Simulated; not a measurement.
Worked sum: formation energy of Fe5Bi (P6/mmm) from the elements

This concerns the formation energy of Fe5Bi (P6/mmm) from the elements. Reaction: Bi (R-3m) + 5 Fe (bcc) → Fe5Bi (P6/mmm). The sign is products less reactants. The value is per atom of the solid.

Fe5Bi (P6/mmm), 6 atoms in the cell; this is a structure built by hand that this text hasn't matched to a measured one; spin state with PBE: parallel moments, net moment 11.6 μB a cell. Conventional cell: a = 4.9324 Å, b = 4.9324 Å, c = 4.1388 Å, α = 90.00°, β = 90.00°, γ = 120.00°.

Fe (bcc, Im-3m), 1 atom in the cell; spin state with PBE: net moment 2.2 μB a cell.

Setting: static, neutral cells (PAW) whose structures rest at the PBE level. The program runs with its default PAW set. A dispersion term (D3(BJ), or D4 for r2SCAN) was computed beside these levels and is taken off wherever the name lacks it. Spin-orbit coupling is left out. No search over spin orders was made beyond those shown. Where moments are parallel, another order may lie lower.

Total energies of the cells in eV, at zero smearing width. They compare only within one column; the weights balance every element.

```csv
cell,atoms,weight,PBE
Fe5Bi (P6/mmm),6,+2,-34796.84878
Bi (R-3m),2,−1,-24793.09826
Fe (bcc),1,−10,-4480.48514
```

PBE: 2 × (-34796.84878) − (-24793.09826) − 10 × (-4480.48514) = 4.252 eV; dividing by 12 atoms gives 0.35 eV/atom.

What follows from the PBE value: A formula unit of Fe5Bi has 6 atoms, so it forms with 0.3543 × 6 = 2.126 eV, or 205.1 kJ/mol at 96.485 kJ/mol per eV.
